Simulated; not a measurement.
AlB2-type AlB2, treated with LDA (PAW).

Numerical settings: plane-wave cutoff 520 eV, 24×24×20 k mesh (along the axes of the cell as run), Fermi–Dirac smearing of the program's default width, scalar-relativistic PAW data made under PBE.

Computed at the level's own relaxed cell.

Hill averages of the elastic tensor: K = 198.1 GPa, G = 125.6 GPa. Volume 8.250 Å³/atom, mean atomic mass 16.201 u.

Q: Work out the density, the sound velocities of a polycrystal and the elastic Debye temperature, and Pugh's ratio at this level.

A: ρ = 1.66054 × 16.201/8.250 = 3.261 g/cm³. v_l = √[(K + 4G/3)/ρ] = 10.588 km/s and v_t = √(G/ρ) = 6.206 km/s. The mean follows from 3/v_m³ = 1/v_l³ + 2/v_t³: v_m = 6.881 km/s. Θ_D = (ħ/k_B) v_m (6π²/V)^(1/3) = 76.38 K Å s/km × 6.881 × 1.9290 Å⁻¹ = 1014 K, counting all atoms of the cell. K/G = 1.58, to be set beside Pugh's rough bound of 1.75 between brittle and ductile metals.
